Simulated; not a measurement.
Base system: Ge in the diamond structure (space group Fd-3m, No. 227; a = 5.674 Å).

The values are results of r2SCAN/PAW, without spin-orbit coupling, not measurements.

Before the change:

The gap character is direct at Γ.

The change: an isotropic linear strain of −1.50 %; the atoms relax in the strained cell.

Problem. How does this affect the gap character?

Solution. The gap character goes from direct at Γ to indirect, Γ → L.

Problem. Estimate the effect on the hole mass.

Solution. The hole mass (degenerate bands, along [100]) goes from 0.017, 0.22, 0.22 mₑ to 0.035, 0.21, 0.21 mₑ (both at Γ).

Effective masses come from finite differences of ±0.01 Å⁻¹. Whether these cells are dynamically stable was not tested. The real Ge has an indirect gap at ambient pressure; r2SCAN orders its close-lying valleys differently.
